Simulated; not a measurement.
The parent structure is PbI$_{2}$ in the CdI2 type structure (space group P-3m1, No. 164; a = 4.5599 Å, c = 7.0539 Å).

All numbers come from r2SCAN+rVV10, no spin-orbit coupling.

Before the change:

The electron mass is 1.3 mₑ along k, 0.24 mₑ across (at A) and the pressure is 0.00 GPa. The hole mass is 0.61 mₑ along k, 1.0 mₑ across (at A).

Now apply this change: the cell is scaled by 1.0082 in all directions; the atoms relax in the strained cell.

### Question
Predict the new electron mass.

### Answer
The electron mass goes from 1.3 mₑ along k, 0.24 mₑ across (at A) to 1.4 mₑ along k, 0.25 mₑ across (at A).

### Question
Estimate the effect on the energy relative to the base.

### Answer
The energy increases by 1.1 meV/atom.

### Question
Predict the new pressure.

### Answer
The pressure (mean of the normal stresses, compression positive) goes from zero to -0.32 GPa.

### Question
What happens to the valley order?

### Answer
The valley order (the lowest conduction-band minima on the path, energy above the VBM, named in the base's zone) comes out as A (0, 0, 1/2) 2.62 eV; M (1/2, 0, 0) 3.27 eV.

### Question
What does the calculation give for the hole mass after the change?

### Answer
The hole mass goes from 0.61 mₑ along k, 1.0 mₑ across (at A) to 0.68 mₑ along k, 1.6 mₑ across (at A).

With I and Pb present, leaving out spin-orbit coupling can change the band edges. The levels and masses belong to the bands next to the band gap. Effective masses come from finite differences of ±0.01 Å⁻¹. Along k means along the line from Γ to the band edge. No phonon test of stability was made.
